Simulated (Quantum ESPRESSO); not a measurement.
Worked example: zone-centre phonon calculation of AlGaN2 (P3m1, 4 atoms in the cell) in Quantum ESPRESSO.

Computed with LDA (PW92), PseudoDojo standard norm-conserving (LDA) pseudopotentials (plane waves; Quantum ESPRESSO).

```
CELL_PARAMETERS angstrom
      3.12955     0.00000     0.00000
     -1.56478     2.71027     0.00000
      0.00000     0.00000     5.07141
ATOMIC_POSITIONS crystal
  Al 0.00000 0.00000 0.99926
  Ga 0.66667 0.33333 0.49717
  N  0.66667 0.33333 0.11180
  N  0.00000 0.00000 0.62816
```

Reference input (self-consistent single point, DFT, LDA (PW92), plane waves, PseudoDojo standard norm-conserving (LDA) pseudopotentials): ecutwfc = 85 Ry; occupations = fixed; potentials = {Al: Al.upf, Ga: Ga.upf, N: N.upf}; K_POINTS = automatic 7 7 3 0 0 0; nbnd = 21; conv_thr = 1e-11 Ry. This run's input differs from it in these lines:

```diff
@@ -14,3 +14,3 @@
     ntyp = 3,
-    ecutwfc = 85,
+    ecutwfc = 42,
     occupations = 'fixed',
```

Step 2 (ph.x):

```fortran
phonons at the zone centre
&INPUTPH
    prefix = 'run',
    outdir = './out',
    tr2_ph = 1.0d-14,
    fildyn = 'dyn.G',
    epsil = .true.,
/
0.0 0.0 0.0
```

Step 3 (dynmat.x):

```fortran
&INPUT
    fildyn = 'dyn.G',
    asr = 'simple',
/
```

The program printed (abridged):

Output of step 1:

```
     Self-consistent Calculation

     iteration #  1     ecut=    42.00 Ry     beta= 0.70

     total energy              =    -196.70123064 Ry
     estimated scf accuracy    <       1.34755036 Ry

     iteration #  2     ecut=    42.00 Ry     beta= 0.70

     total energy              =    -197.02834578 Ry
     estimated scf accuracy    <       0.93569382 Ry

     iteration #  3     ecut=    42.00 Ry     beta= 0.70

     total energy              =    -197.22572529 Ry
     estimated scf accuracy    <       0.01495998 Ry

   [... 6 blocks of this kind left out ...]

     iteration # 10     ecut=    42.00 Ry     beta= 0.70

     total energy              =    -197.22989238 Ry
     estimated scf accuracy    <          4.4E-10 Ry

     iteration # 11     ecut=    42.00 Ry     beta= 0.70
     End of self-consistent calculation

     highest occupied, lowest unoccupied level (ev):     9.0542   11.8888

!    total energy              =    -197.22989238 Ry
     estimated scf accuracy    <          5.7E-12 Ry

     convergence has been achieved in  11 iterations

     Forces acting on atoms (cartesian axes, Ry/au):

     atom    1 type  1   force =     0.00000000    0.00000000    0.00326340
     atom    2 type  2   force =     0.00000000    0.00000000   -0.00475491
     atom    3 type  3   force =     0.00000000    0.00000000   -0.00209208
     atom    4 type  3   force =     0.00000000   -0.00000000    0.00358359

     Total force =     0.007105     Total SCF correction =     0.000017

          total   stress  (Ry/bohr**3)                   (kbar)     P=    -4405.56
  -0.02996207   0.00000000   0.00000000        -4407.57        0.00        0.00
   0.00000000  -0.02996207  -0.00000000            0.00    -4407.57       -0.00
   0.00000000   0.00000000  -0.02992094            0.00        0.00    -4401.52

   JOB DONE.
```

Output of step 2:

```
     Reading xml data from directory:

     ./out/run.save/

     G-vector sticks info
     --------------------
     sticks:   dense  smooth     PW     G-vecs:    dense   smooth      PW
     Sum         409     409    121                10683    10683    1785

     Reading collected, re-writing distributed wavefunctions in ./out/

     Number and degeneracy of irreps per q-point
       N         xq(1)         xq(2)         xq(3)   N irreps
       1   0.000000000   0.000000000   0.000000000       8
        1   1   1   1   2   2   2   2

     Calculation of q =    0.0000000   0.0000000   0.0000000

     phonons at the zone centre

     bravais-lattice index     =            4
     lattice parameter (alat)  =       5.9140  a.u.
     unit-cell volume          =     290.2822 (a.u.)^3
   [... lines left out ...]
     There are    8 irreducible representations

     Representation     1      1 modes -  To be done

     Representation     2      1 modes -  To be done

     Representation     3      1 modes -  To be done

     Representation     4      1 modes -  To be done

     Representation     5      2 modes -  To be done

     Representation     6      2 modes -  To be done

     Representation     7      2 modes -  To be done

     Representation     8      2 modes -  To be done

     Alpha used in Ewald sum =   1.6000
     Electric Fields Calculation

      iter #   1   av.it.:   8.8
      thresh= 1.000E-02 alpha_mix =  0.700 |ddv_scf|^2 =  5.619E-07

      iter #   2   av.it.:  14.5
      thresh= 7.496E-05 alpha_mix =  0.700 |ddv_scf|^2 =  7.204E-07

   [... 6 blocks of this kind left out ...]

      iter #   9   av.it.:  13.6
      thresh= 1.340E-08 alpha_mix =  0.700 |ddv_scf|^2 =  3.795E-15

     End of electric fields calculation
          Dielectric constant in cartesian axis

          (       5.214529787      -0.000000000      -0.000000000 )
          (       0.000000000       5.214529787      -0.000000000 )
          (      -0.000000000      -0.000000000       5.420464438 )

          Effective charges (d Force / dE) in cartesian axis without acoustic sum rule applied (asr)

           atom    1  Al    Mean Z*:        2.59591
      Ex  (        2.48155       -0.00000        0.00000 )
      Ey  (       -0.00000        2.48155       -0.00000 )
      Ez  (        0.00000       -0.00000        2.82463 )
           atom    2  Ga    Mean Z*:        3.18381
      Ex  (        3.21127        0.00000        0.00000 )
      Ey  (        0.00000        3.21127       -0.00000 )
      Ez  (        0.00000       -0.00000        3.12891 )
           atom    3  N     Mean Z*:       -2.55798
   [... lines left out ...]

     freq (   1-   1) =         -8.3  [cm-1]   --> A_1  L_1        I+R
     freq (   2-   3) =         -6.4  [cm-1]   --> E    L_3        I+R
     freq (   4-   5) =        183.7  [cm-1]   --> E    L_3        I+R
     freq (   6-   6) =        446.4  [cm-1]   --> A_1  L_1        I+R
     freq (   7-   7) =        628.3  [cm-1]   --> A_1  L_1        I+R
     freq (   8-   9) =        630.4  [cm-1]   --> E    L_3        I+R
     freq (  10-  11) =        652.7  [cm-1]   --> E    L_3        I+R
     freq (  12-  12) =        716.8  [cm-1]   --> A_1  L_1        I+R
   JOB DONE.
```

Output of step 3:

```
     diagonalizing the dynamical matrix ...

 q =      0.00000000     0.00000000     0.00000000
 **************************************************************************
     freq (    1) =      -0.000000 [THz] =      -0.000009 [cm-1]
 ( -0.499085   0.000000    -0.030175   0.000000     0.001875   0.000000   )
 ( -0.499085   0.000000    -0.030175   0.000000     0.001875   0.000000   )
 ( -0.499085   0.000000    -0.030175   0.000000     0.001875   0.000000   )
 ( -0.499085   0.000000    -0.030175   0.000000     0.001875   0.000000   )
     freq (    2) =      -0.000000 [THz] =      -0.000009 [cm-1]
 ( -0.001963   0.000000     0.001395   0.000000    -0.499994   0.000000   )
 ( -0.001963   0.000000     0.001395   0.000000    -0.499994   0.000000   )
   [... lines left out ...]
 (  0.082141   0.000000     0.178493   0.000000     0.000000   0.000000   )
     freq (   12) =      21.488610 [THz] =     716.782882 [cm-1]
 ( -0.000000   0.000000     0.000000   0.000000    -0.117027   0.000000   )
 ( -0.000000   0.000000     0.000000   0.000000     0.003546   0.000000   )
 (  0.000000   0.000000    -0.000000   0.000000    -0.590629   0.000000   )
 (  0.000000   0.000000    -0.000000   0.000000     0.798404   0.000000   )
 **************************************************************************
```

The self-consistency loop converged in 11 iterations, but the basis is not converged: 42 Ry is far too low for these potentials. At 85 Ry the same cell has a total energy of -2710.72 eV and a gap of 3.03 eV, and the forces differ too. The phonon frequencies, ε∞ and Born charges below are likewise values at an unconverged cutoff.

Summary of the result:
- Free energy E − TS: -2683.4494 eV
- Top of the valence band (on the code's own zero): 9.05 eV
- Gap on the k-point mesh: 2.83 eV
- Pressure: -440.56 GPa (an artefact of the low cutoff; the same cell gives -2.8 GPa at 85 Ry)
- Largest force (vector length): 0.122 eV/Å
- Zone-centre frequencies (cm⁻¹; negative means imaginary): 0, 0, 0, 184, 184, 446, 628, 631, 631, 653, 653, 717
- ε∞ at this k-point mesh, which may be far from converged in small-gap cells (xx, yy, zz): 5.21, 5.21, 5.42
- Born charges at this mesh, with the acoustic sum rule applied (unlike those in the output above; mean of the diagonal, e): Al 2.47, Ga 3.06, N -2.69, N -2.84

The starting cell comes from a database of computed structures (which also holds hypothetical and non-ambient phases and stackings), without a prior relaxation at this level. Its lattice was rescaled by up to half a per cent. The frequencies listed for the zone centre hold no LO-TO term.
